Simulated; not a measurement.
Sn, response to strain

Base system: Sn in the diamond structure (space group Fd-3m, No. 227).

```yaml
crystal:
  lattice:
    - [0.00000, 3.28324, 3.28324]
    - [3.28324, 0.00000, 3.28324]
    - [3.28324, 3.28324, 0.00000]
  atoms:
    - { symbol: Sn, position: [0.00000, 0.00000, 0.00000] }
    - { symbol: Sn, position: [0.25000, 0.25000, 0.25000] }
```

Cartesian axes are those of the cell as printed.

Strains are applied to the cell and any free atomic positions relax; under biaxial strain the out-of-plane vector relaxes too.

Method: r2SCAN (PAW; 500 eV plane waves; no spin-orbit coupling).

Candidates:
(a) biaxial strain +2.50 %, plane normal [001], relaxed out of plane
(b) biaxial strain +2.00 %, plane normal [001], relaxed out of plane
(c) biaxial strain +1.50 %, plane normal [001], relaxed out of plane
(d) biaxial strain +3.00 %, plane normal [001], relaxed out of plane
(e) biaxial strain +1.00 %, plane normal [001], relaxed out of plane

Notes on the quantities. energy relative to the base: free energy F.

### Question
How far does each strain raise the energy relative to the base, in meV/atom? List them highest first.

### Answer
(d) biaxial strain +3.00 %, plane normal [001], relaxed out of plane (+13 meV/atom), (a) biaxial strain +2.50 %, plane normal [001], relaxed out of plane (+8.8 meV/atom), (b) biaxial strain +2.00 %, plane normal [001], relaxed out of plane (+5.7 meV/atom), (c) biaxial strain +1.50 %, plane normal [001], relaxed out of plane (+3.3 meV/atom), (e) biaxial strain +1.00 %, plane normal [001], relaxed out of plane (+1.5 meV/atom)

Stability against distortions was not tested.
